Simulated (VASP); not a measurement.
ZnS: energy against the displacement of an atom

ZnS (zinc blende, F-43m, 19.199 Å³/atom and stress up to 0.22 GPa in the relaxed cell, cube axes along x, y and z) under a displacement u of the S atom at (1.339, 1.339, 1.339) Å, one of 2 in the cell, and of all its periodic images, along (1, 1, 1). PBEsol in VASP (plane waves, PAW), 480 eV, 10×10×10 Γ-centred mesh, Gaussian smearing 0.05 eV; the cell and the other atoms are held.

Here u stands for displacement and y for E less E0.

| displacement (Å) | E less E0 (meV/cell) |
|---|---|
| -0.180 | ? |
| -0.070 | 16.9 |
| -0.040 | 5.3 |
| -0.020 | 1.3 |
| 0.000 | 0.0 |
| 0.020 | 1.2 |
| 0.040 | 4.7 |
| 0.070 | 13.6 |

Fit y of the 7 rows that show it with a parabola. Least squares gives y = 0.01 - 18.62·u + 3111.1·u². Residuals (row less fit): 0.34, -0.43, -0.33, -0.01, 0.32, 0.46, -0.35; standard error 0.46 (degrees of freedom: 4). Twice the quadratic coefficient is the force constant of this zone-centre displacement, 6.2 ± 0.2 eV/Å².

**Question.** Estimate the missing y (u = -0.180); what did the run itself give?

**Answer.** y = 0.01 - 18.62 × (-0.18) + 3111.1 × (-0.18)² = 104.16 meV/cell. The calculation gives 132.8 meV/cell, 28.64 meV/cell above the prediction (21.6 % of the range of y in the table). The row lies outside the fitted rows, so this is an extrapolation. From the scatter of the fitted rows alone, a prediction at this place has a standard error of 2.86 meV/cell, so the miss is 10.0 times that.

A polynomial of degree 3 through the 12 other runs of the series gives 130.1 there, so most of the miss is curvature that the fit leaves out. Rows are the converged runs of the series near zero and its far end, less any whose ions stayed unrelaxed beside relaxed ones; series whose fitted rows scatter by over a few per cent of the range, as at a crossing or softening among them, aren't shown in this form. Most that stay on the fit to the last digits aren't either.
